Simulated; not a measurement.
# A computed series for RbBr: response to strain

Start from RbBr in the rock salt structure (space group Fm-3m, No. 225; a = 7.018 Å). Axes: x, y, z lie along the cube axes.

Strains are applied to the cell and any free atomic positions relax.

Method: PBE/PAW, no spin-orbit coupling.

Candidates:
(a) uniaxial strain ε_zz = −3.00 %
(b) uniaxial strain ε_zz = +1.50 %
(c) uniaxial strain ε_zz = −1.00 %
(d) uniaxial strain ε_zz = +3.00 %

For the base:

```
Property    Value
--------  -------
Band gap  4.19 eV
```

Q: Order them by band gap, highest first.

A: (a) uniaxial strain ε_zz = −3.00 % (4.24 eV), (c) uniaxial strain ε_zz = −1.00 % (4.21 eV), (b) uniaxial strain ε_zz = +1.50 % (4.15 eV), (d) uniaxial strain ε_zz = +3.00 % (4.12 eV)

No phonon test of stability was made.
